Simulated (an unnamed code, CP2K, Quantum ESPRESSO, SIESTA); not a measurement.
Code comparison for InF3 (R-3c at the first geometry, P1 once the atoms are moved; 8 atoms in the cell)

Self-consistent single point, at a second geometry (atoms moved at random). First geometry:

```
InF3
1.0
    2.60214     1.50235     4.90751
   -2.60214     1.50235     4.90751
    0.00000    -3.00469     4.90751
In F
2 6
Direct
  0.50000   0.50000   0.50000
  0.00000   0.00000   0.00000
  0.39571   0.75000   0.10429
  0.60429   0.25000   0.89571
  0.10429   0.39571   0.75000
  0.89571   0.60429   0.25000
  0.75000   0.10429   0.39571
  0.25000   0.89571   0.60429
```

Second geometry:
```xyz
8
Lattice="2.6021 1.5023 4.9075 -2.6021 1.5023 4.9075 0.0000 -3.0047 4.9075" Properties=species:S:1:pos:R:3 pbc="T T T"
In     0.0284    -0.0782     7.3589
In    -0.0032     0.0405    -0.0521
F     -0.8883     1.3489     6.1883
F      0.9109    -1.3773     8.5844
F     -0.7538    -1.5207     6.1649
F      0.7151     1.5100     8.5738
F      1.6835     0.1342     6.1521
F     -1.6925    -0.0573     8.5586
```

Shared settings, as the unnamed code writes them: kpoints.mp_grid.grid = 5 5 5; scf.occupations.method = fermi_dirac; scf.occupations.width = 0.05 eV. Potentials and cutoffs stand in the table.

```csv
code,model,ΔF from the first geometry (meV/atom),pressure (GPa),largest force (eV/Å),gap on the mesh (eV),cutoff
CP2K,"LDA (Pade form), GPW, DZVP-MOLOPT-SR-GTH basis, GTH-PADE potentials (GTH_POTENTIALS)",18.1,-1.10,–,3.793,grid 550 Ry
Quantum ESPRESSO,"LDA (PZ), GBRV 1.5 ultrasoft (LDA) pseudopotentials",14.6,-4.72,1.329,3.894,40 Ry
SIESTA,"LDA PW92, numerical atomic orbitals DZP, PseudoDojo LDA standard norm-conserving potentials (rewritten from UPF to PSML)",18.3,-1.55,1.403,3.695,grid 300 Ry
```

Size of the force on each atom (eV/Å): Sizes of forces hide their directions.

```tsv
code	In1	In2	F3	F4	F5	F6	F7	F8
Quantum ESPRESSO	1.329	1.137	0.896	0.648	0.642	0.200	0.490	0.379
SIESTA	1.403	1.240	0.946	0.863	0.698	0.058	0.528	0.156
```

A dash marks a value that a program does not give, or that is left out as unsure.

Gaps are read on the mesh.

The spread over the programs that give each value: ΔF from the first geometry within 3.7 meV/atom; pressure within 3.62 GPa; largest force within 0.074 eV/Å.

CP2K and SIESTA use small atom-centred bases, whose incompleteness enters pressures, forces and empty levels differently from a plane-wave cutoff. Quantum ESPRESSO's pressure is taken at fixed plane waves, without a Pulay correction for the finite cutoff, so part of the spread in pressure can be numerical. The same LDA comes in different parametrisations, which differ slightly.

The starting cell comes from a database of computed structures (which also holds hypothetical and non-ambient phases and stackings), without a prior relaxation at this level. For this run, on top of that: atoms moved at random.

Keys are those of the unnamed code.
